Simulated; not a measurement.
Structure of amorphous Ga24O38Si (periodic cell): The frame is taken from the quench, at a set temperature of 300 K (mean kinetic temperature of the stretch 329 K), run with the CHGNet potential and a short-range wall. O atoms were pushed apart under 1.9 Å during the dynamics, to hinder bonds among them. The volume is set by the preparation, not predicted. It is a model cell: composition and starting density were chosen by hand, and all elements were melted together. The stretch lasted under a few ps.

```
Ga24O38Si
1.0
    9.24576     0.00000     0.00000
    0.00000     9.24576     0.00000
    0.00000     0.00000     9.24576
Ga O Si
24 38 1
Direct
  0.12476   0.13281   0.85407
  0.27918   0.81058   0.91113
  0.88738   0.11978   0.26759
  0.37227   0.01419   0.65261
  0.14867   0.57616   0.46632
  0.83477   0.45409   0.27786
  0.47081   0.56200   0.97946
  0.06734   0.91666   0.40741
  0.91998   0.93977   0.01612
  0.00457   0.28508   0.54203
  0.69719   0.88220   0.50328
  0.29801   0.12344   0.32533
  0.54784   0.86295   0.16758
  0.37987   0.37082   0.55875
  0.63276   0.89695   0.85472
  0.08606   0.65285   0.14606
  0.91680   0.74099   0.68639
  0.59578   0.17141   0.30266
  0.69867   0.49359   0.57934
  0.82896   0.21819   0.82953
  0.15092   0.51294   0.77816
  0.79571   0.54702   0.92804
  0.49910   0.61139   0.35291
  0.53747   0.28003   0.82724
  0.23477   0.22462   0.15727
  0.10854   0.68321   0.63107
  0.26881   0.97650   0.46201
  0.04273   0.15653   0.38903
  0.46149   0.03666   0.23004
  0.72395   0.36172   0.93105
  0.11861   0.72610   0.33037
  0.98874   0.15199   0.71115
  0.34398   0.54171   0.45458
  0.10630   0.80253   0.02014
  0.71913   0.90616   0.07393
  0.99447   0.44558   0.40549
  0.46676   0.66854   0.15411
  0.42811   0.37482   0.99222
  0.37727   0.20753   0.71766
  0.43784   0.25954   0.39666
  0.65662   0.11513   0.84309
  0.53619   0.44058   0.67649
  0.83912   0.86986   0.83619
  0.76091   0.26772   0.20592
  0.30108   0.61355   0.87176
  0.95202   0.57553   0.81444
  0.72580   0.06202   0.39587
  0.97044   0.13199   0.99031
  0.22489   0.51280   0.14824
  0.56806   0.80079   0.37222
  0.17469   0.39325   0.60670
  0.22783   0.96457   0.79937
  0.63056   0.65749   0.90570
  0.81677   0.33549   0.62673
  0.90325   0.90310   0.52189
  0.74179   0.69082   0.60373
  0.99305   0.95646   0.21454
  0.45222   0.88692   0.96398
  0.88322   0.57821   0.12159
  0.66488   0.49537   0.37571
  0.54260   0.91227   0.65209
  0.16525   0.33526   0.91216
  0.25339   0.36218   0.06271
```

Level of theory: PBE, scalar-relativistic without spin-orbit coupling (plane waves to 420 eV, PAW). Sampling: the zone centre alone; Fermi-Dirac width 0.02 eV; no spin polarisation.

### Question
What static pressure (without the ions' kinetic part) does the frame have on this sampling and cutoff?

### Answer
0.52 GPa

### Question
Which atoms bear the largest forces, and how large is the r.m.s. force component?

### Answer
Ga7 (3.05 eV/Å along [0.29, 0.96, 0.03]), O25 (2.36 eV/Å along [0.01, -0.80, 0.60]), Ga9 (2.26 eV/Å along [-0.28, -0.91, 0.31]), Ga23 (2.22 eV/Å along [-0.02, 0.67, -0.74]), O55 (1.89 eV/Å along [0.37, -0.71, 0.60]), O52 (1.88 eV/Å along [-0.10, 0.68, -0.73]), O42 (1.79 eV/Å along [-0.78, -0.54, 0.32]), O38 (1.72 eV/Å along [-0.10, -0.96, 0.25]). The r.m.s. component is 0.71 eV/Å.
